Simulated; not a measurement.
AlP (F-43m), PBEsol with spin-orbit coupling, rigid bands run with an electronic-structure code: Condition of this run: hydrostatic pressure 2 GPa (the target of the relaxation). band gap 1.39 eV, N_c = 1.66e19 cm⁻³ and N_v = 5.74e19 cm⁻³ at 300 K, conductivity masses of 0.328 mₑ (electrons) and 0.678 mₑ (holes). Take k_BT = 0.02585 eV.

**Question.** What built-in voltage has an abrupt junction with N_A = 1e16 and N_D = 1e17 cm⁻³, all dopants ionised?

**Answer.** V_bi = E_g/e − (k_BT/e) ln(N_c N_v/(N_A N_D)) = 1.39 − 0.02585 × 13.77 = 1.03 V. It follows the computed gap one for one.

**Question.** A film of it is 8 nm thick. Estimate the confinement energies in an infinite well.

**Answer.** ħ²π²/(2m t²) = 0.376 eV·nm²/(m/mₑ × t²) gives 17.9 meV for electrons and 8.67 meV for holes, so the gap would widen to about 1.42 eV. Finite barriers and nonparabolic bands lower this, and with several valleys or bands the heaviest mass along the normal sets the lowest level, not this average.

**Question.** Find the intrinsic carrier density and the intrinsic Fermi level.

**Answer.** n_i = √(N_c N_v) exp(−E_g/2k_BT) = 3.09e19 × exp(−26.88) = 6.5e7 cm⁻³. The level lies (k_BT/2) ln(N_v/N_c) = 16 meV from mid-gap (positive towards the conduction band). Each 0.1 eV added to the gap lowers n_i by a factor of 6.9.

Rigid, parabolic bands with the computed gap; masses take one relaxation time for all states.
